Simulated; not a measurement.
A periodic model of amorphous Si24O24S24: The frame is taken from the quench, at a set temperature of 300 K (mean kinetic temperature of the stretch 350 K), run with the CHGNet potential and a short-range wall. O atoms were pushed apart under 1.9 Å during the dynamics, to hinder bonds among them. The volume is set by the preparation, not predicted. It is a model cell: composition and starting density were chosen by hand, and all elements were melted together. Levels lie close to the Fermi energy in this frame, and no moments were tried. The stretch lasted under a few ps.

```
OSSi
1.0
   11.30556     0.00000     0.00000
    0.00000    11.30556     0.00000
    0.00000     0.00000    11.30556
Si O S
24 24 24
Direct
  0.74180   0.45051   0.35948
  0.06295   0.82036   0.33797
  0.97424   0.57506   0.44597
  0.23617   0.22401   0.46197
  0.30989   0.27987   0.23508
  0.09208   0.52807   0.68045
  0.70844   0.26916   0.48678
  0.21033   0.94918   0.51693
  0.25787   0.84464   0.78746
  0.54593   0.59757   0.90902
  0.70566   0.05184   0.70692
  0.42023   0.12238   0.74595
  0.24146   0.65973   0.21648
  0.33947   0.60465   0.62471
  0.09373   0.36238   0.30683
  0.87384   0.06218   0.95536
  0.03080   0.16720   0.14787
  0.29545   0.36419   0.68471
  0.53912   0.05613   0.49110
  0.55437   0.33372   0.10536
  0.15525   0.63275   0.95549
  0.59213   0.78383   0.11043
  0.39694   0.65613   0.01877
  0.84820   0.92257   0.20105
  0.19711   0.62052   0.64232
  0.98034   0.53907   0.58506
  0.01988   0.31534   0.18921
  0.85504   0.95024   0.05498
  0.20071   0.76289   0.90182
  0.22073   0.09570   0.52843
  0.45427   0.10175   0.60007
  0.80879   0.32153   0.39546
  0.95926   0.83782   0.23816
  0.15802   0.40389   0.71574
  0.34127   0.25166   0.76343
  0.34057   0.22168   0.36076
  0.61989   0.16020   0.43374
  0.27825   0.32610   0.55112
  0.42783   0.32275   0.16788
  0.38276   0.48135   0.68912
  0.02540   0.70589   0.42092
  0.28553   0.56423   0.96969
  0.83870   0.55506   0.38527
  0.04764   0.48402   0.36647
  0.18886   0.77783   0.27807
  0.11744   0.26003   0.40043
  0.09687   0.93611   0.42406
  0.22260   0.39425   0.24473
  0.22330   0.13607   0.16007
  0.69159   0.68761   0.97807
  0.68410   0.85287   0.25421
  0.53313   0.41309   0.92791
  0.01282   0.58681   0.84297
  0.36261   0.85948   0.46303
  0.07879   0.60408   0.12393
  0.44140   0.97379   0.35378
  0.12284   0.87467   0.66341
  0.40050   0.60584   0.46005
  0.84138   0.95863   0.80577
  0.29547   0.01791   0.83686
  0.41840   0.74231   0.74643
  0.40912   0.84267   0.05576
  0.78594   0.21410   0.63949
  0.03126   0.14835   0.96614
  0.60658   0.42941   0.49072
  0.66004   0.93131   0.57811
  0.64063   0.16742   0.08729
  0.56910   0.07117   0.83738
  0.68339   0.44813   0.18530
  0.90020   0.08684   0.27107
  0.44215   0.61958   0.18845
  0.76975   0.21467   0.96881
```

The numbers are results of PBE, scalar-relativistic without spin-orbit coupling (plane waves to 420 eV, PAW), not measurements. Sampling: the zone centre alone; Fermi-Dirac width 0.02 eV; no spin polarisation. One k-point is coarse where levels lie close to the Fermi energy, as here: forces can move by some tenths of an eV/Å on a denser mesh.

What static pressure (without the ions' kinetic part) does the frame have on this sampling and cutoff?

3.03 GPa

Give the DFT forces beside those of the CHGNet potential, and the mean absolute difference of the components.


```tsv
atom	Fx	Fy	Fz	Fx CHGNet	Fy CHGNet	Fz CHGNet
Si1	0.28	-0.46	1.40	0.26	-0.15	0.51
Si2	0.20	-0.17	1.05	-0.05	-0.23	0.73
Si3	-1.76	-0.07	-1.21	-1.57	0.00	-1.34
Si4	2.42	-1.86	1.54	2.05	-1.60	1.45
Si5	0.02	0.49	-0.58	0.34	0.18	-1.38
Si6	-0.19	0.80	1.06	-0.45	0.40	0.62
Si7	-1.75	-0.35	-0.93	-1.27	-0.53	-0.23
Si8	-1.35	1.94	-0.16	-1.15	1.24	-0.01
Si9	0.42	-1.73	0.83	0.15	-1.05	0.62
Si10	0.06	-0.07	-1.06	0.55	-0.33	-1.14
Si11	0.71	0.58	0.59	0.67	0.25	0.37
Si12	-1.10	0.64	-2.02	-1.02	0.73	-1.40
Si13	-0.18	-0.69	1.11	-0.85	-0.24	-0.03
Si14	1.07	0.60	0.47	0.95	0.44	0.44
Si15	-0.55	1.61	-2.08	-0.89	1.63	-1.97
Si16	-1.64	-2.21	1.06	-0.86	-1.66	0.38
Si17	0.51	2.23	2.02	0.32	1.12	1.19
Si18	0.24	0.29	0.86	0.36	0.18	0.92
Si19	0.35	-0.30	0.73	0.09	-0.65	0.50
Si20	0.72	0.83	-0.66	1.00	0.23	-0.63
Si21	0.18	0.21	-0.83	0.70	0.50	-0.24
Si22	-1.48	-1.49	-0.77	-0.81	-0.43	-0.80
Si23	-1.04	-0.46	-2.05	-2.02	-0.09	-0.77
Si24	1.47	0.93	-2.21	0.68	1.02	-1.50
O25	-0.78	-0.38	-0.14	-0.85	-0.08	-0.07
O26	0.73	-0.41	0.45	0.83	-0.38	0.66
O27	-0.52	-1.73	0.48	-0.20	-1.16	0.46
O28	-0.17	0.31	0.29	-0.06	0.08	0.82
O29	-0.10	1.17	-0.36	-0.38	0.42	-0.18
O30	0.11	-0.02	-0.28	0.19	-0.14	-0.17
O31	-0.45	0.78	1.14	-0.46	0.50	1.21
O32	0.22	-0.21	-0.46	-0.19	0.12	-0.47
O33	0.35	-0.27	0.56	0.38	-0.11	0.40
O34	-0.43	0.00	0.20	-0.68	0.16	0.31
O35	1.40	-0.87	-0.31	1.01	-0.65	-0.20
O36	0.53	0.21	1.21	0.33	-0.11	0.98
O37	0.64	0.85	-0.01	0.82	0.87	0.09
O38	0.21	-0.60	-1.20	0.24	-0.44	-1.18
O39	0.08	-0.41	0.10	-0.29	0.08	0.20
O40	-0.60	-1.26	0.82	-0.54	-0.99	0.61
O41	-0.45	0.53	0.10	-0.35	0.47	0.24
O42	0.22	1.25	0.26	-0.04	0.70	0.18
O43	0.30	0.67	0.56	0.45	0.75	0.87
O44	1.06	-1.25	-0.52	1.03	-1.23	-0.24
O45	0.11	0.66	-0.23	0.50	0.34	-0.23
O46	-2.37	-0.18	0.16	-2.19	-0.27	0.24
O47	-0.53	-1.38	-1.53	-0.11	-1.11	-1.13
O48	0.33	0.11	0.51	0.39	0.05	0.43
S49	-0.80	-1.38	-1.03	-0.61	-0.53	-0.18
S50	1.08	1.02	0.36	0.30	0.58	0.41
S51	0.14	0.27	0.87	-0.12	-0.08	0.28
S52	0.42	-1.45	0.41	0.13	-0.46	0.02
S53	-0.44	-0.42	-0.14	0.14	-0.34	-0.39
S54	-0.10	-1.02	1.12	-0.20	-0.47	0.74
S55	0.00	0.42	-0.54	0.64	0.32	-0.31
S56	0.66	1.26	-0.80	0.55	0.74	-0.57
S57	-0.54	-0.50	0.11	0.00	-0.07	0.02
S58	-0.22	-0.05	-1.30	-0.04	0.18	-0.69
S59	-0.08	-0.19	-1.05	0.03	0.03	-0.43
S60	-0.64	0.67	0.95	-0.04	0.38	0.18
S61	-0.40	0.11	-0.63	-0.17	-0.20	-0.15
S62	0.61	1.30	-0.55	0.88	0.43	0.09
S63	0.83	-0.48	1.66	0.28	-0.11	0.65
S64	1.46	0.04	-1.32	0.76	0.36	-0.59
S65	0.13	-0.07	0.06	0.66	-0.22	-0.25
S66	-0.34	-0.58	-1.08	-0.52	-0.31	-0.94
S67	-0.91	-0.59	0.56	-0.46	0.00	0.61
S68	0.58	0.12	0.23	-0.04	0.15	0.24
S69	0.39	1.05	-0.93	0.20	0.12	-0.02
S70	0.36	1.29	0.10	0.33	0.23	-0.34
S71	0.51	-0.80	2.56	0.46	-0.31	1.55
S72	-0.17	1.14	0.41	-0.18	0.78	-0.07
```
(forces in eV/Å)
Mean absolute difference 0.333 eV/Å against an r.m.s. DFT component of 0.91 eV/Å.
